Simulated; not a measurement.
The parent structure is MoS₂ (space group P6_3/mmc, No. 194; a = 3.1493 Å, c = 12.0895 Å; layered, stacked along the Cartesian z axis). Axes: x lies along a and z along c of the hexagonal cell.

Method: PBE-D3(BJ)/PAW, spin-orbit coupling left out.

Strains are applied to the cell and any free atomic positions relax.

One change was made to it. Results:

The energy rises by 0.4 meV/atom; the largest internal atomic displacement amounts to 0.030 Å; the band gap is nearly the same (0.77 eV against 0.78 eV).

Question: Which of these changes matches the shifts?
A) tensor shear ε_xz = +1.00 %
B) tensor shear ε_xz = +2.00 %
C) tensor shear ε_xz = +1.67 %

Answer: A, tensor shear ε_xz = +1.00 %. For comparison, the largest internal atomic displacement in the other runs: tensor shear ε_xz = +2.00 % gives 0.063 Å; tensor shear ε_xz = +1.67 % gives 0.053 Å.

No phonon test of stability was made.
